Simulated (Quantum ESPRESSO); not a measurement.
# Refining one setting for Ti4H3Pd2 (P4/mmm, 9 atoms in the cell)

```cif
data_H3Pd2Ti4
_chemical_formula_sum 'Ti4 H3 Pd2'
_space_group_name_H-M_alt 'P4/mmm'
_space_group_IT_number 123
_space_group_name_Hall '-P 4 2'
_cell_length_a 2.85716
_cell_length_b 2.85716
_cell_length_c 12.65259
_cell_angle_alpha 90.000
_cell_angle_beta 90.000
_cell_angle_gamma 90.000
loop_
_atom_site_label
_atom_site_type_symbol
_atom_site_symmetry_multiplicity
_atom_site_Wyckoff_symbol
_atom_site_fract_x
_atom_site_fract_y
_atom_site_fract_z
_atom_site_occupancy
Ti1 Ti 2 g 0.00000 0.00000 0.33906 1
Ti2 Ti 2 h 0.50000 0.50000 0.17349 1
H1 H 1 c 0.50000 0.50000 0.00000 1
H2 H 2 h 0.50000 0.50000 0.32285 1
Pd1 Pd 1 a 0.00000 0.00000 0.00000 1
Pd2 Pd 1 d 0.50000 0.50000 0.50000 1
```

Method of the run: PBEsol, GBRV 1.5 ultrasoft (PBESOL) pseudopotentials (plane waves; Quantum ESPRESSO).

The starting cell comes from a database of computed structures (which also holds hypothetical and non-ambient phases and stackings), without a prior relaxation at this level. Spin polarisation is off. In the base run, with a pressure of about -7 GPa the cell is away from its equilibrium volume at this level. Without a gap this mesh is coarse (it stands for a supercell whose shortest vector is 17 Å).

Held fixed: occupations = smearing; smearing = gauss; degauss = 0.0147 Ry; K_POINTS = automatic 6 6 2 0 0 0; conv_thr = 1e-09 Ry; mixing_beta = 0.7. Moved along with it: ecutrho.

ΔF is the free energy per atom less that of the last row (88 Ry).

The series runs over ecutwfc = 20 Ry; 25 Ry; 30 Ry; 35 Ry; 40 Ry; 45 Ry; 50 Ry; 57 Ry; 65 Ry; 75 Ry; 88 Ry.

Problem. From which setting on does the pressure stay within 0.2 GPa of the last one?

Solution. From ecutwfc = 40 Ry on; the one before it is off by 0.97 GPa. The value it settles on is -6.8 GPa at this level of theory and with the other settings as held.

Problem. From which setting on does the largest force stay within 0.01 eV/Å of the last one?

Solution. From ecutwfc = 35 Ry on; the one before it is off by 0.013 eV/Å. The value it settles on is 0.047 eV/Å at this level of theory and with the other settings as held.

| ecutwfc | ΔF (meV/atom) | pressure (GPa) | largest force (eV/Å) | plane waves | iterations |
|---|---|---|---|---|---|
| 20 Ry | 3997.3 | -250.95 | 0.661 | 1088 | 21 |
| 25 Ry | 694.1 | -67.27 | 0.047 | 1498 | 22 |
| 30 Ry | 88.4 | -17.80 | 0.060 | 1965 | 23 |
| 35 Ry | 10.7 | -7.77 | 0.047 | 2472 | 22 |
| 40 Ry | 6.5 | -6.76 | 0.047 | 3025 | 23 |
| 45 Ry | 5.6 | -6.85 | 0.047 | 3584 | 23 |
| 50 Ry | 4.4 | -6.81 | 0.047 | 4200 | 26 |
| 57 Ry | 4.0 | -6.75 | 0.047 | 5114 | 24 |
| 65 Ry | 3.2 | -6.84 | 0.047 | 6208 | 26 |
| 75 Ry | 1.37 | -6.86 | 0.047 | 7713 | 25 |
| 88 Ry | 0.00 | -6.79 | 0.047 | 9784 | 23 |
